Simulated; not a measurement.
Structure of amorphous Ge24N32 (periodic cell):

```xyz
56
Lattice="9.0240 0.0000 0.0000 0.0000 9.0240 0.0000 0.0000 0.0000 9.0240" Properties=species:S:1:pos:R:3 pbc="T T T"
Ge     5.6792     3.3572     8.3725
Ge     5.8155     0.3267     7.5979
Ge     2.9676     2.1856     7.4203
Ge     2.2498     4.7188     2.2585
Ge     2.8855     1.7690     1.6656
Ge     1.0481     8.8465     3.2671
Ge     3.9204     7.5694     1.3858
Ge     0.9487     0.2411     5.9003
Ge     4.8654     4.5432     5.1116
Ge     0.1716     3.0585     0.2274
Ge     0.0056     6.5922     7.2301
Ge     1.8946     2.8171     4.5543
Ge     0.0332     6.3610     1.3802
Ge     7.7651     3.7990     6.3116
Ge     7.7424     1.6429     3.8219
Ge     8.6761     5.0817     4.1723
Ge     5.7807     0.7773     1.8191
Ge     2.3469     6.3006     5.2096
Ge     0.6432     0.1706     0.1187
Ge     4.9431     1.8061     5.2799
Ge     6.3590     6.6035     0.1684
Ge     4.9177     4.6976     2.1117
Ge     6.4222     7.0355     3.6415
Ge     3.3486     5.5772     7.6202
N      8.1480     6.6549     8.8587
N      1.5072     2.0046     6.1964
N      5.2285     7.4689     7.9944
N      5.8594     7.6076     1.7271
N      7.8944     3.4169     8.0491
N      4.1736     0.9028     6.6996
N      1.6297     5.7915     6.9161
N      3.6961     3.1084     4.8724
N      3.7562     3.7901     8.0514
N      3.5113     6.0474     2.3281
N      8.4547     3.2349     4.6040
N      7.7045     1.1429     1.9979
N      1.1260     7.9798     1.5307
N      8.7063     0.2347     4.5254
N      8.0720     5.6342     5.8797
N      1.8535     1.7356     8.9946
N      1.6122     1.6476     3.0358
N      5.3777     1.6513     0.1059
N      5.8884     5.0057     3.6455
N      8.4755     1.4237     0.9263
N      3.9169     7.1740     8.5287
N      5.9079     4.8268     0.5716
N      0.3826     8.4657     7.4330
N      3.5223     3.4357     2.0166
N      3.9144     0.2880     1.9532
N      8.2204     6.3653     2.9867
N      5.9278     1.3458     3.8058
N      5.9291     3.4098     6.2695
N      0.8023     4.6278     1.1440
N      1.9594     8.0346     4.7303
N      4.0434     5.9764     5.8727
N      1.5736     4.8029     4.0782
```

These are PBE, scalar-relativistic without spin-orbit coupling (plane waves to 420 eV, PAW) values and carry that method's errors.

The cell was made by melting and quenching with the CHGNet potential and then relaxed with DFT. N atoms were pushed apart under 1.9 Å during the dynamics, to hinder bonds among them. The hot cell started wider than the set density and was brought back towards it in steps. It is the lowest in DFT energy of 2 quenches. It is a model cell: composition and starting density were chosen by hand, and all elements were melted together. No dispersion term was used. Its density started from a set value of 4.56 and ended at 4.95 g/cm³. The simulated quench (nominally 69 K/ps over its main leg) is rapid and tends to freeze in more defects than a deposited or slowly cooled glass has. Values belong to this one cell and scatter from quench to quench. The volume was free in the relaxation, at fixed shape. Stress components on the final sampling reach 5.0 GPa. On a 2×2×2 Γ-centred mesh force components of up to 0.25 eV/Å stay, since the relaxation ran on the zone centre alone.

Neighbours within Ge-Ge 2.81 Å, Ge-N 2.34 Å, N-N 1.70 Å count as bonded. Two cations that share two anions don't count as bonded, nor two that share one unless they lie closer than Ge-Ge 2.57 Å.

Question: Give the coordination numbers, mean bond lengths and angles.

Answer: 
```yaml
Mean coordination of Ge by anions: 4.00 (2 with 3, 20 with 4, 2 with 5)
Mean coordination of N: 3.12 (28 with 3, 4 with 4)
Mean Ge-N bond: 1.918 Å (spread 0.089 Å, 96 counted)
Mean N-N bond: 1.398 Å (spread 0.049 Å, 2 counted)
Bond angle at Ge: mean 108.0°, spread 15.4°
Bond angle at N: mean 113.9°, spread 14.5°
```

Question: Which atoms depart from the most common coordination of their element?

Answer: Ge1 has 5 (N42 1.89 Å, N46 1.93 Å, N33 2.00 Å, N52 2.12 Å, N29 2.24 Å); Ge2 has 3 (N30 1.96 Å, N27 2.01 Å, N42 2.07 Å); Ge17 has 5 (N49 1.93 Å, N42 1.96 Å, N36 1.97 Å, N51 2.07 Å, N28 2.20 Å); Ge23 has 3 (N50 2.03 Å, N28 2.08 Å, N43 2.10 Å); N28 has 4 (Ge21 1.92 Å, Ge7 1.97 Å, Ge23 2.08 Å, Ge17 2.20 Å); N40 has 4 (Ge3 1.98 Å, Ge19 1.98 Å, Ge5 1.98 Å, Ge10 2.16 Å); N52 has 4 (Ge14 1.88 Å, Ge9 1.94 Å, Ge1 2.12 Å, Ge20 2.13 Å); N56 has 4 (Ge4 1.94 Å, Ge16 1.94 Å, Ge18 2.03 Å, Ge12 2.07 Å).

Question: What Bader charges do the atoms carry, from a run on the zone centre alone?

Answer: Means (range): Ge +1.89 e (+1.08 to +2.04), N -1.42 e (-1.58 to -0.88).
```tsv
atom	charge (e)
Ge1	+1.94
Ge2	+1.08
Ge3	+1.92
Ge4	+1.97
Ge5	+2.04
Ge6	+1.93
Ge7	+1.97
Ge8	+1.97
Ge9	+1.99
Ge10	+1.88
Ge11	+2.04
Ge12	+1.99
Ge13	+1.99
Ge14	+1.97
Ge15	+1.98
Ge16	+1.97
Ge17	+1.88
Ge18	+1.94
Ge19	+1.91
Ge20	+1.91
Ge21	+1.96
Ge22	+1.97
Ge23	+1.18
Ge24	+1.93
N25	-1.56
N26	-1.49
N27	-0.91
N28	-1.50
N29	-1.46
N30	-1.42
N31	-1.53
N32	-1.58
N33	-1.45
N34	-1.54
N35	-1.46
N36	-0.89
N37	-1.45
N38	-1.47
N39	-1.49
N40	-1.44
N41	-1.52
N42	-1.43
N43	-1.47
N44	-0.88
N45	-0.95
N46	-1.51
N47	-1.49
N48	-1.54
N49	-1.48
N50	-1.50
N51	-1.47
N52	-1.49
N53	-1.51
N54	-1.46
N55	-1.46
N56	-1.48
```
